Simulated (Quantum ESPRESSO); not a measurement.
A working Quantum ESPRESSO input for Zr5AlSn3 (P6_3/mcm, 18 atoms in the cell) (DFT, LDA (PZ), plane waves, GBRV 1.5 ultrasoft (LDA) pseudopotentials):

```fortran
&control
   calculation = 'scf',
   prefix = 'run',
   outdir = './work',
   pseudo_dir = './',
   tprnfor = .true.,
   tstress = .true.,
/
&system
   ibrav = 0,
   nat = 18,
   ntyp = 3,
   ecutwfc = 40,
   ecutrho = 320,
   occupations = 'smearing',
   smearing = 'marzari-vanderbilt',
   degauss = 0.0073499,
/
&electrons
   conv_thr = 1e-10,
   mixing_beta = 0.5,
/
ATOMIC_SPECIES
Zr    91.2240  zr_lda_v1.uspp.F.UPF
Al    26.9815  al_lda_v1.uspp.F.UPF
Sn   118.7100  sn_lda_v1.4.uspp.F.UPF
ATOMIC_POSITIONS angstrom
Zr    4.3562949213    2.5151080455    2.9494850000
Zr    0.0000000000    5.0302160909    2.9494850000
Zr    0.0000000000    5.0302160909    0.0000000000
Zr    4.3562949213    2.5151080455    0.0000000000
Zr   -3.1855406612    5.5175182747    4.4242275000
Zr   -1.1707542601    2.0278058617    1.4747425000
Zr    2.3415085202    0.0000000000    1.4747425000
Zr    6.3710813223    0.0000000000    4.4242275000
Zr    1.1707542601    2.0278058617    4.4242275000
Zr    3.1855406612    5.5175182747    1.4747425000
Al    0.0000000000    0.0000000000    2.9494850000
Al    0.0000000000    0.0000000000    0.0000000000
Sn   -1.6809635213    2.9115142245    4.4242275000
Sn   -2.6753314000    4.6338099119    1.4747425000
Sn    5.3506628000    0.0000000000    1.4747425000
Sn    3.3619270425    0.0000000000    4.4242275000
Sn    2.6753314000    4.6338099119    4.4242275000
Sn    1.6809635213    2.9115142245    1.4747425000
K_POINTS automatic
3 3 3  0 0 0
CELL_PARAMETERS angstrom
   8.7125898425     0.0000000000     0.0000000000
  -4.3562949213     7.5453241364     0.0000000000
   0.0000000000     0.0000000000     5.8989700000
```

The run converged in 14 iterations: free energy E − TS -26673.7191 eV; Fermi level (on the code's own zero) 13.36 eV; pressure -6.00 GPa; largest force (vector length) 0.068 eV/Å. Each of these slips is then made, one at a time:

(1)
```diff
+   tot_charge = -1,
```

(2)
```diff
-   ecutwfc = 40,
-   ecutrho = 320,
+   ecutwfc = 6,
+   ecutrho = 48,
```

Question: What happens in each case?

Answer: 
(1) An unintended net charge. The run converged in 14 iterations without an error; against the sound input the pressure goes from -6.00 to 0.50 GPa and the largest force hardly changes (0.068 to 0.070 eV/Å). The extra electron is balanced by a uniform background, and the pressure of such a charged cell depends on the zero chosen for the potential, so its shift is no property of the material.

(2) A basis or grid far too coarse for these potentials. The run converged in 16 iterations without an error; against the sound input the free energy goes up by 157 eV/atom, the pressure goes from -6.00 to -1886 GPa and the largest force goes from 0.068 to 3.078 eV/Å. No warning singles out either slip, though the log's header prints the electron count and the cutoffs: “c_bands: … eigenvalues not converged” stands in the logs of both runs and of the sound one.

The starting cell comes from a database of computed structures (which also holds hypothetical and non-ambient phases and stackings), without a prior relaxation at this level. In the base run, with a pressure of about -6 GPa the cell is away from its equilibrium volume at this level. Without a gap this mesh is coarse (it stands for a supercell whose shortest vector is 18 Å).

Left out of this page: 4 runs of the series outside the window shown, repeating another row's setting, or not comparable; 1 run of the series unsound by tests on forces, stress, charge or solver warnings.
